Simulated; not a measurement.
Run on NiO2 (R-3m, 3 atoms in the cell): zone-centre phonon calculation.

Level of theory: LDA (PW92), PAW files made with PBE (plane waves).

```
CELL_PARAMETERS angstrom
      1.36768     0.78963     4.68419
     -1.36768     0.78963     4.68419
      0.00000    -1.57926     4.68419
ATOMIC_POSITIONS crystal
  Ni 0.00000 0.00000 0.00000
  O  0.73204 0.73204 0.73204
  O  0.26796 0.26796 0.26796
```

Reference input (self-consistent single point, DFT, PBEsol, plane waves, PAW files made with PBE): basis.ecutwfc = 420 eV; kpoints.mp_grid.grid = 14 14 14; hamiltonian.xc = pbesol; hamiltonian.pseudopotentials = {kind: paw} (an earlier, softer set of the program's PAW files); scf.occupations.method = fixed. This run's input differs from it in these lines:

Input:
```diff
@@ -16,3 +16,3 @@
 hamiltonian:
-  xc: pbesol
+  xc: lda
   pseudopotentials:
@@ -23,6 +23,6 @@
     method: fixed
-output:
-  forces: true
-  eigenvalues: true
-  stress: true
+phonons:
+  method: dfpt
+  dielectric: true
+  rigid_motions: translations
```

Output (repeated stretches shortened):

```
SCF iter   1: F=—  HF=-6884.907527 eV  |F-HF|=—  |Δ(HF+E_count)|=         —  Δρ=3.38e-1  dr2=2.93e1  ethr=3.10e-3  ⟨swp⟩=4.2  Hψ=56132  notcnv=0  defer=1466
all-band conjugate gradients solve this SCF's bands
   [... lines left out ...]
SCF iter  11: F=—  HF=-6881.014165 eV  |F-HF|=—  |Δ(HF+E_count)|=   4.23e-6  Δρ=2.08e-5  dr2=1.66e-7  ethr=1.53e-8  ⟨swp⟩=1.7  Hψ=16076  notcnv=0  defer=115
SCF iter  12: F=—  HF=-6881.014166 eV  |F-HF|=—  |Δ(HF+E_count)|=   1.06e-6  Δρ=1.08e-5  dr2=2.97e-8  ethr=5.55e-10  ⟨swp⟩=2.0  Hψ=20716  notcnv=0  defer=40
SCF iter  13: F=—  HF=-6881.014166 eV  |F-HF|=—  |Δ(HF+E_count)|=   6.00e-9  Δρ=1.30e-6  dr2=3.22e-10  ethr=9.89e-11  ⟨swp⟩=2.1  Hψ=19811  notcnv=0  defer=40
SCF iter  14: F=-6881.014166 eV  HF=-6881.014166 eV  |F-HF|=2.73e-12  |Δ(HF+E_count)|=  7.00e-11  Δρ=1.93e-7  dr2=5.14e-12  ethr=1.00e-12  ⟨swp⟩=8.3  Hψ=89279  notcnv=0
SCF 1 converged in 14 iterations: F = -6881.014166 eV  dr2 = 5.14e-12
DFPT response loops at Γ: preconditioner auto → none (the input reference at scf.mixing.eps_inf says where Resta's filter doesn't serve); β = 0.50 …
── the response to a field inside a basis, on 14×14×14 k-points: an SCF that follows is theirs, and a resumed run solves both again ──
Crystal: 3 atoms, lattice volume = 30.353 Å³
Bands: 16, of which v1, the nominal top of the filled ones, is band 15 counted from 1 (14 counted from 0)
k-points: 280 of 2744
Initial density: handed on by an earlier stage of this run
Initial wavefunctions: pseudopotential atomic-orbital guess (no wavefunctions were taken with the density)
Eigensolver: Dense (280 Hₖ)
   [... lines left out ...]
Free energy (F): -6881.014166 eV
Fermi energy:    7.382063 eV
   [... lines left out ...]
        599.23      1             0.0000
        622.45      1            14.6479
        679.63      1            14.6479
        682.41      1             0.2723
  optical modes at Γ + LO–TO along q̂ = [0.0000, 0.0000, 1.0000]:
      ω (cm⁻¹)  modes    IR ((D/Å)²/amu)
        529.43      2             0.0000
        599.23      1             0.0000
        622.45      2            29.2957
        686.34      1             0.2723
```

The run's two SCFs took 19 iterations together, 14 of them in the first.

Summary of the result:
| Property | Value |
|---|---|
| Free energy E − TS (on the zero of these files) | -6881.0142 eV |
| Top of the valence band (on the code's own zero) | 7.38 eV |
| Gap on the k-point mesh | 0.97 eV |
| Zone-centre frequencies (cm⁻¹; negative means imaginary) | 0, 0, 0, 529, 529, 599, 622, 622, 682 |
| ε∞ (xx, yy, zz; the run puts its k-point error at about 0.04) | 13.8, 13.8, 3.56 |
| Born charges at this mesh (mean of the diagonal, e) | Ni 2.58, O -1.29, O -1.29 |

The starting cell comes from a database of computed structures (which also holds hypothetical and non-ambient phases and stackings), without a prior relaxation at this level. Its lattice was rescaled by a random factor within 2.5 % of one. The frequencies listed for the zone centre hold no LO-TO term.

Cost on one core of a shared machine: roughly 20 min.
